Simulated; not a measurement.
Structure of molten Hf$_{18}$O$_{35}$F$_{2}$ (periodic cell): The frame is taken from the liquid, at a set temperature of 3300 K (mean kinetic temperature of the stretch 3507 K), run with the CHGNet potential and a short-range wall. O and F atoms were pushed apart under 1.9 Å during the dynamics, to hinder bonds among them. The volume is set by the preparation, not predicted. It is a model cell: composition and starting density were chosen by hand, and all elements were melted together. The stretch lasted under a few ps.

```xyz
55
Lattice="8.9330 0.0000 0.0000 0.0000 8.9330 0.0000 0.0000 0.0000 8.9330" Properties=species:S:1:pos:R:3 pbc="T T T"
Hf     1.0681     4.3315     5.7672
Hf     1.1808     0.2638     1.1674
Hf     3.9038     1.3583     5.7366
Hf     5.1683     6.7781     6.4873
Hf     3.6512     4.1499     3.7419
Hf     8.0607     3.4197     0.6858
Hf     5.5747     0.1503     2.8226
Hf     2.4088     2.3006     0.2140
Hf     2.7765     6.9336     3.4761
Hf     6.9178     2.7237     3.9938
Hf     0.7144     1.5130     4.0088
Hf     2.3231     8.1140     7.4612
Hf     7.3991     7.0772     0.1580
Hf     7.9797     7.5270     5.5453
Hf     5.1845     3.5017     7.2344
Hf     7.0939     5.4837     3.1738
Hf     5.9933     0.5922     8.7448
Hf     2.2942     5.5618     0.2715
O      6.3036     7.0290     2.0531
O      1.0378     8.5556     2.9928
O      7.4475     5.2607     8.2696
O      2.8196     1.0708     1.5461
O      3.7811     8.3808     6.2773
O      0.6913     6.7370     7.4646
O      5.9559     1.9441     6.0263
O      8.1660     5.6726     1.6051
O      5.0203     8.5573     0.9760
O      1.5399     0.8384     8.3241
O      8.0046     8.9078     0.1416
O      6.3578     4.8872     6.2118
O      0.4312     2.1244     1.7927
O      3.7717     3.8496     5.7882
O      2.0885     1.6192     5.7204
O      4.4057     1.9735     3.7594
O      8.2588     5.4127     5.0128
O      2.0073     5.8862     4.7687
O      2.4741     5.4169     2.2336
O      0.7726     4.0234     8.8616
O      4.6011     5.8796     4.1051
O      3.9810     1.7595     7.9333
O      6.1859     1.4731     1.6732
O      3.7038     8.6554     3.3976
O      8.7414     3.1909     4.7789
O      0.7256     8.4876     5.4936
O      1.7708     3.3173     3.9273
O      5.9491     4.1316     2.4937
O      3.2789     6.3603     7.5432
O      6.4294     7.9505     7.3668
O      7.5424     1.0578     3.6808
O      6.3866     2.7311     8.5630
O      3.6570     3.9046     8.7660
O      6.2700     7.9717     5.1887
O      2.1550     7.5272     0.4856
F      5.5078     6.1883     8.3400
F      8.1987     3.3045     2.6837
```

Calculation: PBE, scalar-relativistic without spin-orbit coupling (plane waves to 420 eV, PAW). Sampling: the zone centre alone; Fermi-Dirac width 0.1 eV; no spin polarisation.

Q: What static pressure (without the ions' kinetic part) does the frame have on this sampling and cutoff?

A: 11.50 GPa

Q: Which atoms bear the largest forces, and how large is the r.m.s. force component?

A: Hf2 (9.37 eV/Å along [-0.70, -0.57, 0.43]), Hf14 (8.52 eV/Å along [0.78, -0.37, 0.49]), Hf13 (7.60 eV/Å along [-0.09, -0.99, 0.14]), Hf10 (7.53 eV/Å along [-0.82, 0.16, 0.55]), Hf8 (7.25 eV/Å along [0.39, 0.89, -0.22]), Hf17 (6.17 eV/Å along [0.12, 0.93, -0.35]), Hf12 (6.17 eV/Å along [-0.92, -0.32, -0.24]), O52 (6.14 eV/Å along [-0.59, 0.18, -0.78]). The r.m.s. component is 2.45 eV/Å.
